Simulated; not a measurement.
Carrier properties of MoS₂ (R3m)

Given:

```yaml
crystal:
  lattice:
    - [1.55784, 0.89942, 5.78523]
    - [-1.55784, 0.89942, 5.78523]
    - [0.00000, -1.79884, 5.78523]
  atoms:
    - { symbol: Mo, position: [0.99973, 0.99973, 0.99973] }
    - { symbol: S, position: [0.42298, 0.42298, 0.42298] }
    - { symbol: S, position: [0.24330, 0.24330, 0.24330] }
```

Level of theory: PBEsol+D3BJ with spin-orbit coupling, rigid bands (plane waves, PAW). Condition of this run: spin-orbit coupling switched on. Geometry: cell and atoms relaxed with PBEsol+d3bj.

```json
{
 "band_gap": "0.47 eV",
 "electron conductivity mass (300 K, dilute)": "0.65 (x), 0.65 (y), 0.44 (z) mₑ",
 "hole conductivity mass (300 K, dilute)": "0.48 (x), 0.48 (y), 1.15 (z) mₑ",
 "effective density of states N_c (300 K)": "3.5e19 cm⁻³",
 "effective density of states N_v (300 K)": "1.3e19 cm⁻³",
 "density_of_states_mass_electrons": "1.24 mₑ",
 "density_of_states_mass_holes": "0.65 mₑ",
 "Seebeck coefficient, n-type 1e19 cm⁻³, 300 K": "-351 μV/K",
 "best n-type power factor at 300 K for τ = 10 fs (best axis; densities from 1e16 to 1e21 cm⁻³ tried, whether or not they can be reached)": "22 μW/(cm·K²) at 3e20 cm⁻³",
 "Seebeck coefficient, p-type 1e19 cm⁻³, 300 K": "240 μV/K",
 "best p-type power factor at 300 K for τ = 10 fs (best axis; densities from 1e16 to 1e21 cm⁻³ tried, whether or not they can be reached)": "4.3 μW/(cm·K²) at 3e19 cm⁻³"
}
```

Rigid bands; masses and Seebeck coefficients take one relaxation time τ for all states and one kind of carrier; polarons and phonon drag are left out. Geometry: cell and atoms relaxed with PBEsol+D3(BJ).

MoS2 (R3m) is not the form stable at room temperature and pressure; it is a metastable, high-pressure, high- or low-temperature or hypothetical form.
